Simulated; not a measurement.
**Generalised stacking-fault line: Al (fcc), {110} plane, cut in the gap of 1.43 Å, slip along 1/2<110>**

All values below come from PBE (plane waves to 420 eV, PAW).

One fault in a tilted periodic cell of 10 layers (14.289 Å high, held); atoms relax along the normal alone, which with the held height raises the peaks somewhat. Slip vector 2.858 Å long. k-points: Γ-centred 10×14×3 mesh; occupations: Fermi-Dirac, 0.10 eV; spin polarisation not allowed. Scalar-relativistic, no spin-orbit coupling.

(fraction of slip, γ (mJ/m²)): (0.000, 0); (0.083, 37); (0.167, 128); (0.250, 244); (0.333, 354); (0.417, 426); (0.500, 449); (0.583, 430); (0.667, 366); (0.750, 255); (0.833, 123); (0.917, 11)

The highest fault energy on the line is 449 mJ/m² at 0.50 of the slip. The inner minima (faults that can rest on this line) is none on the points computed and the steepest rise (ideal shear stress of rigid slip, from neighbouring points) is 4.9 GPa. The pressure of the held cell at the peak is 1.53 GPa.
